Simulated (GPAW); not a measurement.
Equation of state of WC-type WC (space group 187): energy against volume (GPAW, PBEsol)

```xyz
2
Lattice="2.8255 0.0000 0.0000 -1.4128 2.4470 0.0000 0.0000 0.0000 2.7575" Properties=species:S:1:pos:R:3 pbc="T T T"
W      0.0000     0.0000     0.0000
C      0.0000     1.6313     1.3788
```

Level of theory: PBEsol, GPAW PAW datasets PBEsol (made by gpaw-setup) (plane waves; GPAW). Settings: mode = pw; ecut = 1040 eV; xc = PBEsol; kpts = 23 23 21; mesh shift (steps) = 0 0 0; occupations.name = fermi-dirac; occupations.width = 0.05 eV; nbands = -10; symmetry.symmorphic = false; symmetry.tolerance = 0.0005; maxiter = 120. The cell above is the first row's. The rows scale it uniformly. In all rows fractional positions and the k mesh are held. E is the free energy at the stated smearing, counted from the lowest row.

```
V (Å^3/atom)  E (meV/atom)
------------  ------------
9.533                78.27
9.740                38.96
9.947                13.72
10.154                1.16
10.362                0.00
10.569                9.11
10.776               27.47
10.983               54.15
11.191                   ?
```

**Question.** Fit E against V with the third-order Birch-Murnaghan form, a cubic in V^(-2/3), and predict the withheld value at V = 11.191.

**Answer.** With u = V^(-2/3) - 0.212, the rows have u = 0.010423, 0.007261, 0.004208, 0.001260, -0.001604, -0.004360, -0.007028, -0.009611. Least squares gives E = -0.696 + 632.73·u + 662712·u² + 328969·u³. Residuals (row less fit): 0.002, -0.004, -0.006, 0.006, 0.007, -0.006, -0.006, 0.004; standard error 0.008 (degrees of freedom: 4). Its minimum lies at u = -0.000478, so V0 = (0.211522)^(-3/2) = 10.28. There d²E/du² = 1324000 and d³E/du³ = 1974000, so B0 = (4/9) × 10.28^(-7/3) × 1324000 × 0.160218 = 411 GPa (the last factor turns the table's units into GPa), and B0' = 4 + (2/3) × 0.211522 × (1974000)/1324000 = 4.2. The program's pressures in the fitted runs (not shown) pass through zero at V = 10.28, 0.03 % from this V0. At the withheld row, u = -0.012127, so E = -0.696 + 632.73 × (-0.012127) + 662712 × (-0.012127)² + 328969 × (-0.012127)³ = 88.505 meV/atom. The calculation gives 88.31 meV/atom, 0.195 meV/atom below the prediction (0.2 % of the range of E in the table). The row lies outside the fitted rows, so this is an extrapolation. From the scatter of the fitted rows alone, a prediction at this place has a standard error of 0.018 meV/atom, so the miss is 10.7 times that.

Carrying the step between the two nearest rows on in a straight line would have given 80.96, off by 7.35; series whose last step already gives the withheld value aren't shown. The scan was laid around a cell of about the measured size, scaled by a guess for this functional; axis ratios and inner coordinates come from that cell. The runs keep the symmetry of the cell, so they don't test it for distortions. Spin polarisation is off. Spin-orbit coupling is off. The shape of the cell and the inner coordinates aren't relaxed, so V0 and B0 belong to this uniform scaling; a relaxed crystal lies no higher in energy and is usually softer. Cutoffs and mesh are single choices, not tested for convergence of this quantity. Series with a scatter that would blur these digits, or in which a gap closes, are not shown. Nor are scans whose minimum lies at an end fitted in this form.

Terms beyond the fitted order, or numerical noise in single rows, can give a miss of this size; the table doesn't tell which.
